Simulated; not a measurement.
Several settings converged on La (Fm-3m, 1 atom in the cell)

```yaml
crystal:
  lattice:
    - [0.00000, 2.66932, 2.66932]
    - [2.66932, 0.00000, 2.66932]
    - [2.66932, 2.66932, 0.00000]
  atoms:
    - { symbol: La, position: [0.00000, 0.00000, 0.00000] }
```

Base method: LDA (PW92), default PAW files made with PBE (plane waves).

Base settings: basis.ecutwfc = 420 eV; kpoints.mp_grid.grid = 11 11 11; hamiltonian.xc = lda; hamiltonian.pseudopotentials = {kind: paw} (the program's default PAW files); scf.occupations.method = fermi_dirac; scf.occupations.width = 0.1 eV.

The count of work is k-points × plane waves × bands × iterations; it is no time. 

**The width of Fermi-Dirac smearing**

In this ladder: kpoints.mp_grid.grid = 18 18 18.

Narrow widths need finer meshes than wide ones, so the last steps can hold mesh noise.

Only quantities that move along the ladder and can be compared are tabulated; pressure is left out, as mesh noise can rule it at narrow widths, and forces are zero by symmetry.

| scf.occupations.width | free energy less the last step's (meV/atom) | energy extrapolated to zero width less the last step's (meV/atom) |
|---|---|---|
| 1 eV | -2989.74 | -285.71 |
| 0.5 eV | -773.69 | 16.16 |
| 0.3 eV | -265.99 | 2.49 |
| 0.2 eV | -115.09 | -5.40 |
| 0.1 eV | -24.87 | -2.04 |
| 0.05 eV | 0.00 | 0.00 |

Widest scf.occupations.width that holds the free energy within 5 meV/atom: not settled: the last two steps still differ by 25 meV/atom, over half the tolerance, so the ladder does not show it.

Widest scf.occupations.width that holds the energy extrapolated to zero width within 1 meV/atom: not settled: the last two steps still differ by 2.0 meV/atom, over half the tolerance, so the ladder does not show it.

The extrapolation to zero width removes most of the smearing's effect on the energy.

**The width of Methfessel-Paxton smearing**

In this ladder: kpoints.mp_grid.grid = 18 18 18; scf.occupations.method = methfessel_paxton.

Narrow widths need finer meshes than wide ones, so the last steps can hold mesh noise.

Only quantities that move along the ladder and can be compared are tabulated; pressure is left out, as mesh noise can rule it at narrow widths, and forces are zero by symmetry.

```tsv
scf.occupations.width	free energy less the last step's (meV/atom)
0.5 eV	-7.37
0.3 eV	-3.78
0.2 eV	-1.48
0.1 eV	-0.42
0.05 eV	0.00
```

Widest scf.occupations.width that holds the free energy within 2 meV/atom of the last step, with all finer ones: 0.2 eV; the step before is off by 3.8 meV/atom.

**The mesh under tetrahedron occupations**

In this ladder: scf.occupations.method = tetrahedron; scf.occupations.width = default.

Only quantities that move along the ladder and can be compared are tabulated.

| kpoints.mp_grid.grid | free energy less the last step's (meV/atom) | pressure (GPa) | count of work / last |
|---|---|---|---|
| 5 5 5 | 56.37 | -3.31 | 0.022 |
| 6 6 6 | -10.43 | -3.76 | 0.035 |
| 7 7 7 | -24.94 | -4.19 | 0.044 |
| 8 8 8 | -10.63 | -4.14 | 0.064 |
| 10 10 10 | -0.23 | -3.76 | 0.10 |
| 13 13 13 | -0.67 | -4.06 | 0.18 |
| 16 16 16 | -1.56 | -4.03 | 0.32 |
| 20 20 20 | -0.19 | -4.04 | 0.56 |
| 25 25 25 | 0.00 | -4.04 | 1.0 |

Coarsest kpoints.mp_grid.grid that holds the free energy within 1 meV/atom of the last step, with all finer ones: 20 20 20; the step before is off by 1.6 meV/atom.

Coarsest kpoints.mp_grid.grid that holds the pressure within 0.5 GPa of the last step, with all finer ones: 6 6 6, at 0.035 of the last step's count of work; the step before is off by 0.73 GPa.

On the base run: the starting cell comes from a database of computed structures (which also holds hypothetical and non-ambient phases and stackings), without a prior relaxation at this level. Its lattice was rescaled by up to half a per cent. In the base run, with a pressure of about -4 GPa the cell is away from its equilibrium volume at this level. The program's pressure includes its estimate of the finite-basis (Pulay) stress.

Left out of this page: 4 runs of the series outside the window shown, repeating another row's setting, or not comparable; 1 run of the series unsound by tests on forces, stress, charge or solver warnings.

Keys are those of the program.
